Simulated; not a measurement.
The reference is NaCl in the rock salt structure (space group Fm-3m, No. 225; a = 5.696 Å). Axes: x, y, z lie along the cube axes.

Computed with PBE (plane waves to 420 eV, PAW, no SOC).

Before the change:

The pressure is 0.00 GPa.

Now apply this change: biaxial strain +2.08 %, plane normal [111], relaxed out of plane (Cartesian); in-plane vectors clamped, the third vector and the atoms free.

How does this affect the pressure and ratio −ε⊥/ε∥?

The pressure (mean of the normal stresses, compression positive) goes from zero to -0.56 GPa; the ratio −ε⊥/ε∥ amounts to 0.77.

Whether these cells are dynamically stable was not tested.

The program is an electronic-structure code.
